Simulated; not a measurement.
Step by step: formation energy of TiO2 (Pbcn) from the elements

Consider the formation energy of TiO2 (Pbcn) from the elements. Reaction: Ti (hcp) + O2 (gas) → TiO2 (Pbcn). Negative: the products are lower in energy. The value is per atom of the solid.

TiO2 (Pbcn), 12 atoms in the cell; spin state with PBE: run without spin. Conventional cell: a = 4.579 Å, b = 5.574 Å, c = 4.923 Å, α = β = γ = 90.00°.

The program with PAW potentials; structures come from PBE relaxations, nuclei static, no net charge. The program runs with its default PAW set. Other levels take these structures. The lattices are those relaxed with PBE, so at other levels the solids can be strained, which adds to the spread. A dispersion term (D3(BJ), or D4 for r2SCAN) was computed beside these levels and is taken off wherever the name lacks it.

Total energies of the cells in eV, at zero smearing width. They compare only within one column; the weights balance every element.

```
cell         atoms  weight        r2SCAN        PBEsol
-----------  -----  ------  ------------  ------------
TiO2 (Pbcn)     12      +1  -14585.18473  -14399.21386
Ti (hcp)         2      −2   -5008.73695   -4947.77045
O2 (gas)         2      −4   -1131.96020   -1116.56354
```

r2SCAN: (-14585.18473) − 2 × (-5008.73695) − 4 × (-1131.96020) = -39.870 eV; dividing by 12 atoms gives -3.32 eV/atom.

PBEsol: (-14399.21386) − 2 × (-4947.77045) − 4 × (-1116.56354) = -37.419 eV; dividing by 12 atoms gives -3.12 eV/atom.

What follows from the r2SCAN value: A formula unit of TiO2 has 3 atoms, so it forms with -3.3225 × 3 = -9.967 eV, or -961.7 kJ/mol at 96.485 kJ/mol per eV.
